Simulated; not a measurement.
Cell of tetragonal ZrO2 (0 0 1) on alpha cristobalite (0 0 1), 1 Ti on Zr sites at each interface, 2 anions of the cut taken off so that formal charges cancel (film strained to the substrate, faces as cut), relaxed at this level with a, b, gamma of the cell held:

```yaml
crystal:
  lattice:
    - [5.08289, -0.00068, 0.06872]
    - [-0.00305, 5.06995, 0.39177]
    - [-0.43279, 2.29315, 28.02623]
  atoms:
    - { symbol: Si, position: [0.19971, 0.45629, 0.14282] }
    - { symbol: Si, position: [0.81247, 0.03118, 0.01472] }
    - { symbol: Si, position: [0.70784, 0.48633, 0.07725] }
    - { symbol: Si, position: [0.22329, 0.89422, 0.20938] }
    - { symbol: O, position: [0.29690, 0.67178, 0.17609] }
    - { symbol: O, position: [0.42745, 0.42324, 0.10408] }
    - { symbol: O, position: [0.67581, 0.74150, 0.03429] }
    - { symbol: O, position: [0.92818, 0.55926, 0.11533] }
    - { symbol: O, position: [0.14017, 0.17220, 0.17643] }
    - { symbol: O, position: [0.79573, 0.22139, 0.05601] }
    - { symbol: Si, position: [0.20229, 0.27034, 0.40660] }
    - { symbol: Si, position: [0.72242, 0.82982, 0.27603] }
    - { symbol: Si, position: [0.69161, 0.26627, 0.34267] }
    - { symbol: Si, position: [0.35674, 0.73444, 0.46072] }
    - { symbol: O, position: [0.28471, 0.56572, 0.41776] }
    - { symbol: O, position: [0.41314, 0.17508, 0.36915] }
    - { symbol: O, position: [0.64154, 0.54709, 0.30779] }
    - { symbol: O, position: [0.91069, 0.29539, 0.38360] }
    - { symbol: O, position: [0.98001, 0.78482, 0.24443] }
    - { symbol: O, position: [0.20740, 0.03296, 0.45514] }
    - { symbol: O, position: [0.47891, 0.94502, 0.24157] }
    - { symbol: O, position: [0.79137, 0.04245, 0.31176] }
    - { symbol: Ti, position: [0.67637, 0.58064, 0.53590] }
    - { symbol: Zr, position: [0.16210, 0.13829, 0.54910] }
    - { symbol: Zr, position: [0.69594, 0.96290, 0.63055] }
    - { symbol: Zr, position: [0.26300, 0.46205, 0.64326] }
    - { symbol: O, position: [0.66043, 0.79327, 0.47290] }
    - { symbol: O, position: [0.84275, 0.31696, 0.51503] }
    - { symbol: O, position: [0.38769, 0.80753, 0.59685] }
    - { symbol: O, position: [0.99801, 0.24164, 0.60774] }
    - { symbol: O, position: [0.29227, 0.54430, 0.51227] }
    - { symbol: O, position: [0.88255, 0.82295, 0.56495] }
    - { symbol: O, position: [0.48536, 0.30846, 0.58652] }
    - { symbol: Zr, position: [0.78709, 0.42830, 0.72751] }
    - { symbol: Zr, position: [0.30246, 0.94773, 0.74079] }
    - { symbol: Zr, position: [0.71749, 0.95419, 0.83991] }
    - { symbol: Zr, position: [0.22076, 0.40182, 0.82550] }
    - { symbol: O, position: [0.47476, 0.69087, 0.69605] }
    - { symbol: O, position: [0.05435, 0.19932, 0.70031] }
    - { symbol: O, position: [0.47534, 0.72399, 0.80462] }
    - { symbol: O, position: [0.00560, 0.13367, 0.79368] }
    - { symbol: O, position: [0.94514, 0.67732, 0.66307] }
    - { symbol: O, position: [0.54469, 0.19622, 0.68093] }
    - { symbol: O, position: [0.03412, 0.64820, 0.76077] }
    - { symbol: O, position: [0.50778, 0.22748, 0.77649] }
    - { symbol: Ti, position: [0.82549, 0.43890, 0.91809] }
    - { symbol: Zr, position: [0.29856, 0.94851, 0.93717] }
    - { symbol: O, position: [0.56699, 0.70990, 0.90860] }
    - { symbol: O, position: [0.01099, 0.13145, 0.89128] }
    - { symbol: O, position: [0.07462, 0.58140, 0.94834] }
    - { symbol: O, position: [0.95805, 0.62412, 0.85599] }
    - { symbol: O, position: [0.49811, 0.21305, 0.87389] }
    - { symbol: O, position: [0.11398, 0.00541, 0.99774] }
    - { symbol: O, position: [0.63589, 0.15900, 0.96660] }
```

These are PBE (plane waves to 420 eV, PAW) values and carry that method's errors. Spin–orbit coupling is left out; the runs are not spin-polarised. Its k-point mesh 5×5×1, Fermi–Dirac width 0.05 eV.

**Question.** Give the plane-averaged electrostatic potential energy of an electron along the normal (the smooth PAW potential), about its mean over the cell.

**Answer.** 
```
z (Å) | V (eV)
    0.000 | ######################### 2.61
    0.289 | ######################## 2.06
    0.434 | ######################## 1.98
    0.723 | ######################### 2.36
    0.868 | ######################### 2.59
    1.157 | ########################## 2.92
    1.446 | ########################## 2.93
    1.591 | ########################## 2.82
    1.880 | ######################### 2.45
    2.025 | ######################### 2.60
    2.314 | ########################### 3.10
    2.603 | ########################## 2.79
    2.748 | ######################### 2.51
    3.037 | ######################### 2.29
    3.182 | ######################### 2.37
    3.471 | ########################## 2.80
    3.760 | ########################### 3.17
    3.905 | ########################### 3.35
    4.194 | ############################ 3.55
    4.339 | ########################### 3.21
    4.628 | ######################### 2.34
    4.918 | ######################## 1.93
    5.062 | ######################## 2.08
    5.351 | ########################## 2.76
    5.641 | ############################ 3.49
    5.785 | ########################### 3.37
    6.075 | ############################ 3.45
    6.219 | ########################### 3.05
    6.508 | ######################## 2.23
    6.798 | ######################## 1.88
    6.942 | ######################## 2.06
    7.232 | ########################## 2.77
    7.376 | ########################### 3.25
    7.666 | ########################### 3.29
    7.955 | ########################### 3.33
    8.099 | ########################## 2.92
    8.389 | ######################## 2.14
    8.533 | ######################## 1.89
    8.823 | ######################## 2.06
    9.112 | ########################## 2.77
    9.257 | ########################### 3.18
    9.546 | ########################### 3.08
    9.690 | ########################## 2.85
    9.980 | ########################## 2.67
   10.269 | ######################### 2.28
   10.414 | ######################## 2.11
   10.703 | ####################### 1.87
   10.847 | ######################## 1.91
   11.137 | ###################### 1.20
   11.426 | ##################### 0.88
   11.571 | ##################### 1.06
   11.860 | ######################### 2.59
   12.005 | ########################### 3.24
   12.294 | ######################### 2.60
   12.583 | #################### 0.47
   12.728 | ################## -0.27
   13.017 | ################### 0.23
   13.162 | ###################### 1.42
   13.451 | ############################## 4.21
   13.740 | ############################## 4.37
   13.885 | ########################### 3.10
   14.174 | ################# -0.49
   14.463 | ########### -3.04
   14.608 | ######### -3.72
   14.897 | ######## -4.16
   15.042 | ####### -4.51
   15.331 | ###### -4.97
   15.620 | ########## -3.11
   15.765 | ############## -1.87
   16.054 | ################## -0.12
   16.199 | ################### 0.10
   16.488 | ################# -0.79
   16.777 | ############# -2.12
   16.922 | ########### -2.77
   17.211 | ###### -4.70
   17.356 | #### -5.77
   17.645 |  -6.99
   17.934 | # -6.66
   18.079 | #### -5.59
   18.368 | ########### -2.80
   18.513 | ############### -1.51
   18.802 | ################## -0.09
   19.092 | ################# -0.57
   19.236 | ################ -1.15
   19.525 | ############# -2.20
   19.670 | ########### -2.89
   19.959 | ###### -4.67
   20.249 | # -6.58
   20.393 |  -7.02
   20.683 | ## -6.40
   20.827 | ##### -5.23
   21.116 | ############ -2.70
   21.406 | ################## -0.33
   21.550 | ################### 0.28
   21.840 | #################### 0.37
   21.984 | ################## -0.29
   22.273 | ############# -1.96
   22.563 | ######## -4.21
   22.707 | ##### -5.18
   22.997 | # -6.68
   23.286 |  -7.12
   23.431 | ## -6.47
   23.720 | ######## -4.04
   23.864 | ############ -2.68
   24.154 | ################## -0.12
   24.443 | ##################### 1.08
   24.588 | ##################### 0.91
   24.877 | ################# -0.60
   25.022 | ############### -1.45
   25.311 | ########### -2.99
   25.600 | ######## -4.18
   25.745 | ###### -4.67
   26.034 | ###### -4.81
   26.179 | ####### -4.35
   26.468 | ############ -2.37
   26.757 | ##################### 0.83
   26.902 | ######################### 2.52
   27.191 | ############################## 4.21
   27.336 | ############################## 4.29
   27.625 | ########################### 3.36
```
